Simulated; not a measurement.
Base system: TiN in the rock salt structure (space group Fm-3m, No. 225; a = 4.233 Å; relaxed with 0.1 eV smearing). Axes: x, y, z lie along the cube axes.

Calculations: DFT with r2SCAN, PAW potentials and a 500 eV plane-wave cutoff, spin-orbit coupling left out.

A first run, uniaxial strain ε_zz = +2.01 %, gives secant values C11 ≈ 550 GPa and C12 ≈ 130 GPa from its stress. A second run applies biaxial strain +1.20 %, plane normal [001], relaxed out of plane.

Q: What does linear elasticity predict for −ε⊥/ε∥ in the second run, and what does the run give?

A: Linear elasticity: 2 C12/C11 = 0.47. The run gives 0.43; any difference comes from nonlinear terms at these strains and numerical noise.

No phonon test of stability was made. All final runs are without spin polarisation.
